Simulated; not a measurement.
**NH2 on the 1x1 (111) surface of fcc Au (the real clean face reconstructs), one in a 2x2 cell, started at the site 'hollow Au-Au-Au over Au at depth 4.8 Å'**

Level of theory: r2SCAN, at the PBE geometry and the start's symmetry (plane waves to 500 eV, PAW).

Model: 19-atom slab, 7.2 Å thick at the start under the adsorbate (thin: gaps and levels are the slab's own), 6x6x1 mesh, Fermi-Dirac 0.1 eV, dipole correction, single point; on the structure that PBE left under its start's symmetry; spin-polarised, no spin-orbit, no U, no dispersion correction. The starting moment vanished. The program's check for a lower electronic state was not made. At the end it is bonded to Au. In PBE it is, or lies within 0.03 eV of, the lowest of the starts that converged; the order may differ at this level.

```
Property                                                                                                                                         Result
--------------------------------------------------------------------------------------  ---------------------------------------------------------------
adsorption energy against NH3(g) − ½ H2(g) at the same level                                                                                    1.31 eV
work function of the top face                                                                                                                   5.15 eV
change of the work function                                                                                                                    0.010 eV
change of the step from the bottom to the top vacuum level, against the clean slab                                                            -0.021 eV
height of the binding atom over the mean of the host atoms within 0.3 Å of the top one                                                          2.243 Å
magnetic moment of the cell                                                                                                                     0.00 μB
nearest host atoms of the binding atom                                                                         Au at 2.09 Å, Au at 3.67 Å, Au at 3.67 Å
note                                                                                    in the relaxation the adsorbate left its starting site by 1.8 Å
cost                                                                                                                       very roughly 17 core-minutes
```

A negative adsorption energy means that the adsorbate is more stable on the surface than in its reference.
